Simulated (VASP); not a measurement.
**ZnF2: band gap against strain**

ZnF2 (rutile, P4_2/mnm, 12.246 Å³/atom and stress up to 0.23 GPa in the relaxed cell, c along z) under an equal strain ε along all three axes. PBE in VASP (plane waves, PAW), 600 eV, 8×8×10 Γ-centred mesh, Gaussian smearing 0.05 eV; ions are relaxed, or left where forces stay under 0.02 eV/Å, within the symmetry of each cell. Against the start cell, which lies near the measured one, the relaxed cell differs by 6.3 % in volume and 1.8 % in c; the values below rest on it. Gaps are the smallest on the run's k-mesh, which can miss an edge that lies off it, without spin-orbit coupling; in all rows the valence edge lies at Γ and the conduction edge at Γ.

Here s stands for strain and Eg for gap.

| strain (%) | gap (eV) |
|---|---|
| -3.00 | ? |
| -1.50 | 3.474 |
| -1.00 | 3.463 |
| -0.50 | 3.449 |
| 0.00 | 3.436 |

Q: Fit Eg against s with a straight line, and predict the withheld value at s = -3.00.

A: Means: s -0.75000, Eg 3.4555. About the means, the sum of products is -0.032000 and the sum of squares of s is 1.2500; the slope is their ratio. Least squares gives Eg = 3.4363 - 0.02560·s. Residuals (row less fit): -0.0007, 0.0011, -0.0001, -0.0003; standard error 0.0009 (degrees of freedom: 2). Over these rows the gap moves by -2.56 ± 0.08 eV per unit strain, or -0.9 eV per unit of ln V. At the withheld row, Eg = 3.4363 - 0.02560 × (-3.0) = 3.5131 eV. The calculation gives 3.522 eV, 0.0089 eV above the prediction (10.3 % of the range of Eg in the table). The row lies outside the fitted rows, so this is an extrapolation. From the scatter of the fitted rows alone, a prediction at this place has a standard error of 0.0022 eV, so the miss is 4.0 times that.

A polynomial of degree 2 through the 6 other runs of the series gives 3.520 there, so most of the miss is curvature that the fit leaves out. Other structures, which can take over under pressure, weren't tried. Rows are the converged runs of the series near zero and its far end, less any whose ions stayed unrelaxed beside relaxed ones; series whose fitted rows scatter by over a few per cent of the range, as at a crossing or softening among them, aren't shown in this form. Most that stay on the fit to the last digits aren't either.
